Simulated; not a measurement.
# Point defect B on the Si site + 1 H in metastable 2H silicon carbide

Computed with PBE, PAW (plane waves to 420 eV). Details: 96-site cell; 2×2×2 shifted k-points; start: the Si site; H at the bond centre; not converged in cell size; flagged in the runs: a host whose relaxation on this sampling wasn't shown to rest.

Neighbours after relaxation, in Å: of the B atom: H 1.57, C 1.65, C 1.65, C 1.65, C 2.66, Si 2.70, Si 2.70; of the H atom: C 1.10, B 1.57.

Formation energies E_f are those of the neutral cell. Chemical conditions: C-rich (Δμ(Si) = -0.40 eV, Δμ(H) = -0.32 eV, Δμ(B) = -0.13 eV, bounded by CH4 molecule, B4C (Cm); only phases computed here count, gases as isolated molecules at 0 K); Si-rich (Δμ(Si) = 0.00 eV, Δμ(H) = -0.22 eV, Δμ(B) = -0.025 eV, bounded by CH4 molecule, B4C (Cm); only phases computed here count, gases as isolated molecules at 0 K). Reference phases: B: alpha boron, H: H2 molecule in a box, Si: silicon.

```json
[
 {"charge": "0", "moment (μB)": "not spin-polarised", "largest move off a lattice site (Å)": "0.52", "E_f, C-rich (eV)": "1.67", "E_f, Si-rich (eV)": "1.87"}
]
```

No other site or start that was run ended lower by more than 0.1 eV.

Flagged in the runs: a host whose relaxation on this sampling wasn't shown to rest.
